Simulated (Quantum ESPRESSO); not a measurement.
Input and output of a self-consistent single point for CdI2 (P-3m1, 3 atoms in the cell) (Quantum ESPRESSO).

Computed with PBEsol, GBRV 1.5 ultrasoft (PBESOL) pseudopotentials (plane waves; Quantum ESPRESSO 7.5).

The change in words: lattice scaled by 0.98. Reference geometry:
```
CdI2
1.0
    4.29101     0.00000     0.00000
   -2.14550     3.71612     0.00000
    0.00000     0.00000     7.30358
Cd I
1 2
Direct
  0.00000   0.00000   0.00000
  0.33333   0.66667   0.23579
  0.66667   0.33333   0.76421
```

Reference input (self-consistent single point, DFT, PBEsol, plane waves, GBRV 1.5 ultrasoft (PBESOL) pseudopotentials): ecutwfc = 40 Ry; ecutrho = 200 Ry; occupations = smearing; smearing = fd; degauss = 0.000734986 Ry; potentials = {Cd: cd_pbesol_v1.uspp.F.UPF, I: i_pbesol_v1.uspp.F.UPF}; K_POINTS = automatic 5 5 3 0 0 0; conv_thr = 1e-09 Ry; mixing_beta = 0.3. This run's input differs from it in these lines:

```diff
@@ -26,9 +26,9 @@
 CELL_PARAMETERS angstrom
-   4.2910101917     0.0000000000     0.0000000000
-  -2.1455050959     3.7161238339     0.0000000000
-   0.0000000000     0.0000000000     7.3035800000
+   4.2051903650     0.0000000000     0.0000000000
+  -2.1025951825     3.6418016839     0.0000000000
+   0.0000000000     0.0000000000     7.1575080000
 ATOMIC_POSITIONS alat
 Cd    0.0000000000    0.0000000000    0.0000000000
-I     0.0000000000    0.5773502692    0.4013300019
-I     0.5000000000    0.2886751346    1.3007354032
+I     0.0000000000    0.5773502692    0.4013299434
+I     0.5000000000    0.2886751346    1.3007352138
 K_POINTS automatic
```

Output (repeated stretches shortened):

```
     Self-consistent Calculation

     iteration #  1     ecut=    40.00 Ry     beta= 0.30

     Threshold (ethr) on eigenvalues was too large:
     Diagonalizing with lowered threshold

     negative rho (up, down):  2.107E-02 0.000E+00

     total energy              =    -244.86187801 Ry
     estimated scf accuracy    <       0.02739678 Ry

     iteration #  2     ecut=    40.00 Ry     beta= 0.30

     negative rho (up, down):  2.108E-02 0.000E+00

     total energy              =    -244.86253222 Ry
     estimated scf accuracy    <       0.00617451 Ry

     iteration #  3     ecut=    40.00 Ry     beta= 0.30

     negative rho (up, down):  2.124E-02 0.000E+00

     total energy              =    -244.86323819 Ry
     estimated scf accuracy    <       0.00112481 Ry

   [... 5 blocks of this kind left out ...]

     iteration #  9     ecut=    40.00 Ry     beta= 0.30

     negative rho (up, down):  2.128E-02 0.000E+00

     total energy              =    -244.86333555 Ry
     estimated scf accuracy    <          5.5E-09 Ry

     iteration # 10     ecut=    40.00 Ry     beta= 0.30

     negative rho (up, down):  2.128E-02 0.000E+00
     End of self-consistent calculation

     the Fermi energy is     5.9000 ev

!    total energy              =    -244.86333557 Ry
     estimated scf accuracy    <          4.1E-11 Ry
     smearing contrib. (-TS)   =      -0.00000000 Ry
     internal energy E=F+TS    =    -244.86333557 Ry

     convergence has been achieved in  10 iterations

     negative rho (up, down):  2.128E-02 0.000E+00

     Forces acting on atoms (cartesian axes, Ry/au):

     atom    1 type  1   force =     0.00000000    0.00000000    0.00000000
     atom    2 type  2   force =     0.00000000    0.00000000    0.00627134
     atom    3 type  2   force =     0.00000000    0.00000000   -0.00627134

     Total force =     0.008869     Total SCF correction =     0.000006

     negative rho (up, down):  2.128E-02 0.000E+00
          total   stress  (Ry/bohr**3)                   (kbar)     P=        5.83
   0.00004198  -0.00000000   0.00000000            6.18       -0.00        0.00
  -0.00000000   0.00004198   0.00000000           -0.00        6.18        0.00
   0.00000000   0.00000000   0.00003502            0.00        0.00        5.15

   JOB DONE.
```

The run converged in 10 iterations. Against the reference run the free energy falls by 4.7 meV/atom, the pressure goes from -1.30 to 0.58 GPa, the largest force goes from 0.196 to 0.161 eV/Å and the gap on the mesh goes from 2.366 to 2.462 eV.

The starting cell comes from a database of computed structures (which also holds hypothetical and non-ambient phases and stackings), without a prior relaxation at this level. For this run, on top of that: lattice scaled by 0.98. Spin-orbit coupling is off.
